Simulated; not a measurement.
A structure of wurtzite GaN, (0001) cell, strained to GaN +1.0% (held in plane at the lattice of GaN strained by +1 %) off equilibrium:

```xyz
4
Lattice="3.2503 0.0000 0.0000 -1.6252 2.8149 0.0000 0.0000 0.0000 5.2070" Properties=species:S:1:pos:R:3 pbc="T T T"
Ga     0.0000     1.8766     0.0000
N      0.0000     1.8766     1.9578
Ga     1.6252     0.9383     2.6035
N      1.6252     0.9383     4.5613
```

Calculation: PBE (plane waves to 420 eV, PAW). No spin–orbit coupling. Its k-point mesh 12×12×6, Fermi–Dirac width 0.01 eV.

What forces act on the atoms (eV/Å, in the order given), and what is the pressure?


```
atom     Fx     Fy      Fz
----  -----  -----  ------
Ga1   0.000  0.000  -0.191
N2    0.000  0.000   0.191
Ga3   0.000  0.000  -0.191
N4    0.000  0.000   0.191
```

Pressure: -2.07 GPa.
